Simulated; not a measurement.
Base system: HfN in the rock salt structure (space group Fm-3m, No. 225; relaxed with 0.1 eV smearing).

```xyz
2
Lattice="0.0000 2.2741 2.2741 2.2741 0.0000 2.2741 2.2741 2.2741 0.0000" Properties=species:S:1:pos:R:3 pbc="T T T"
N      0.0000     0.0000     0.0000
Hf     2.2741     2.2741     2.2741
```

Cartesian axes are those of the cell as printed.

The values are results of PBE (plane waves to 420 eV, PAW, no spin-orbit coupling), not measurements.

Perturbation: uniaxial stress, 3 GPa tension along x; all other stress components relax to zero.

Q: Estimate the effect on the energy relative to the base and mean lateral Poisson ratio.

A: The energy goes up by 0.6 meV/atom; the mean lateral Poisson ratio comes out as 0.16.

Load acts through the strain it causes; cell and atoms are relaxed under it. Beyond what the load breaks, stability against distortions was not tested. All final runs are without spin polarisation. An odd electron count without spin: HfN.

The program is a code for electronic structure.
